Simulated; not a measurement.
Given:

```
Ag
1.0
    2.84531     0.00000     0.00000
    0.00000     2.84531     0.00000
    1.42266    -1.42266     2.16382
Ag
1
Direct
  0.00000   0.00000   0.00000
```

No spin polarisation.

All numbers come from PBE, PAW, 420 eV (no spin-orbit coupling). k-mesh 27×27×27 (Γ-centred); smearing 0.1 eV (Fermi–Dirac).

### Question
What is the computed space group?

### Answer
I4/mmm (No. 139).

### Question
What pressure (mean of the normal stresses, compression positive) does the calculation give?

### Answer
2.0 GPa.

The cells carry an imposed strain or load. Whether these cells are dynamically stable was not tested. The cell was made from Ag in the fcc (Cu type) structure (space group Fm-3m, No. 225) by this change: biaxial strain −3.00 %, plane normal [001], relaxed out of plane.
